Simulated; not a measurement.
Take CsPbCl3 in the cubic perovskite structure (space group Pm-3m, No. 221; a = 5.7356 Å) as the base.

Levels (PAW): PBE (420 eV, without spin-orbit coupling); r2SCAN (500 eV, no SOC); HSE06 (420 eV, without spin-orbit coupling); PBE+SOC (420 eV, with spin-orbit coupling).

At the geometry relaxed with PBE, these levels gave the following band gaps, in shuffled order: (a) 2.21 eV, (b) 2.93 eV, (c) 0.98 eV, (d) 2.59 eV.

### Question
Match each gap to its level.

### Answer
(a) PBE; (b) HSE06; (c) PBE+SOC; (d) r2SCAN.

Single points use the geometry relaxed with PBE. HSE06 gaps are upper bounds (no full band path). The spin-orbit shifts are approximate. Spin-orbit coupling, missing from the scalar runs, can matter with Pb. No phonon test of stability was made. Many cubic perovskites are stable only at high temperature; tilts and polar distortions were not tested. This is not the structure that CsPbCl3 has at room temperature and ambient pressure.
